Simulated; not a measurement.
We consider TiW (model structure, within 0.1 Å of Pm-3m, No. 221, 2 atoms in the cell), described by PBEsol (plane waves, PAW).

Run with plane-wave cutoff 520 eV, 20×20×16 k mesh (along the axes of the cell as run), Fermi–Dirac smearing 0.05 eV, no spin polarisation, scalar-relativistic PAW data made under PBE.

Cell (relaxed at this level):

```
CELL_PARAMETERS angstrom
      3.14132     0.00000     0.00000
      0.00000     3.14132     0.00000
      0.00000     0.00000     3.13909
ATOMIC_POSITIONS crystal
  Ti 0.50000 0.50000 0.50000
  W  0.00000 0.00000 0.00000
```

Question: Predict the bulk modulus B0.

Answer: 
* **bulk modulus B0**: 204 GPa

Note: the run has no spin polarisation, so it can have missed a magnetic state; the bulk modulus is −V dP/dV from two relaxed cells at ±2 % in volume.

Spin–orbit coupling is not included.

Static lattice: no zero-point or thermal effects.

Cost on a shared machine: about 4 core-minutes (a rough figure).

A model structure was made by putting elements into a prototype or built by hand; it is no filed structure, need not be a known phase, and can be a saddle point held by its symmetry.
